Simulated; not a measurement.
Starting structure for the (111) surface of germanium, Si on all atoms bonded under the surface atoms, Cl on every dangling bond (bottom of the slab: built like the top, H on every dangling bond, free).

```
CELL_PARAMETERS angstrom
      4.07294     0.00000     0.00000
     -2.03647     3.52727     0.00000
      0.00000     0.00000    31.00000
ATOMIC_POSITIONS crystal
  Ge 0.00000 0.00000 0.31519
  Ge 0.33333 0.66667 0.34201
  Ge 0.33333 0.66667 0.42247
  Ge 0.66667 0.33333 0.44929
  Ge 0.66667 0.33333 0.52974
  Ge 0.00000 0.00000 0.55656
  Si 0.00000 0.00000 0.63702
  Ge 0.33333 0.66667 0.66384
  H  0.00000 0.00000 0.26455
  Cl 0.33333 0.66667 0.73545
```

Method: PBE (plane waves to 420 eV, PAW).

Model: 10-atom slab, 14.6 Å thick at the start with caps and adatoms, 8x8x1 mesh, Fermi-Dirac 0.025 eV, dipole correction, 2 atoms held, the rest relaxed; start symmetry kept, larger cells not searched; no spin, no spin-orbit, no U. Held atoms (counted from 1): 4, 5.

Which atoms move most when this structure relaxes, how far, and what energy is gained?

the energy falls by 0.073 eV. In PBE it lies 0.35 eV a 1x1 cell over the lowest computed structure of the same composition (Si on all surface atoms, Cl on every dangling bond). Moves over a fifth of the largest (Å, atoms counted from 1):

```tsv
atom	Δx	Δy	Δz
Cl10	0.00	0.00	-0.19
Ge8	0.00	0.00	-0.16
H9	0.00	0.00	0.07
Ge1	0.00	0.00	0.06
Si7	0.00	0.00	-0.06
```

Path of the relaxation:

| step | E − E_final (eV) | largest force component (eV/Å) |
|---|---|---|
| 1 | 0.073 | 0.639 |
| 2 | 0.014 | 0.412 |
| 3 | 0.001 | 0.114 |
| 4 | 0.000 | 0.017 |
| 5 | 0.000 | 0.017 |
